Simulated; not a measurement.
AlAs (Imm2), the program with r2SCAN with spin-orbit coupling, rigid bands: Condition of this run: uniaxial stress along [110] of 1 GPa (compression positive) (the target of the relaxation). band gap 1.67 eV, N_c = 1.30e19 cm⁻³ and N_v = 1.22e19 cm⁻³ at 300 K, conductivity masses along z (a = (-0.01, 2.83, 2.85) Å; b = (2.83, -0.01, 2.85) Å; c = (2.81, 2.81, 0.00) Å) of 0.276 mₑ (electrons) and 0.623 mₑ (holes). Take k_BT = 0.02585 eV.

Problem. Find the intrinsic carrier density and the intrinsic Fermi level.

Solution. n_i = √(N_c N_v) exp(−E_g/2k_BT) = 1.26e19 × exp(−32.30) = 1.2e5 cm⁻³. The level lies (k_BT/2) ln(N_v/N_c) = -1 meV from mid-gap (positive towards the conduction band). Each 0.1 eV added to the gap lowers n_i by a factor of 6.9.

Problem. What thermal injection velocity √(2k_BT/πm) limits a ballistic channel along the direction named?

Solution. 1.02e7 cm/s for electrons and 6.82e6 cm/s for holes, a ratio of √(m_h/m_e) = 1.50, for dilute carriers.

Problem. A film of it is 3 nm thick, with its normal along the direction named. Estimate the confinement energies in an infinite well.

Solution. ħ²π²/(2m t²) = 0.376 eV·nm²/(m/mₑ × t²) gives 151 meV for electrons and 67.1 meV for holes, so the gap would widen to about 1.89 eV. Finite barriers and nonparabolic bands lower this, and with several valleys or bands the heaviest mass along the normal sets the lowest level, not this average.

Rigid, parabolic bands with the computed gap; masses take one relaxation time for all states.
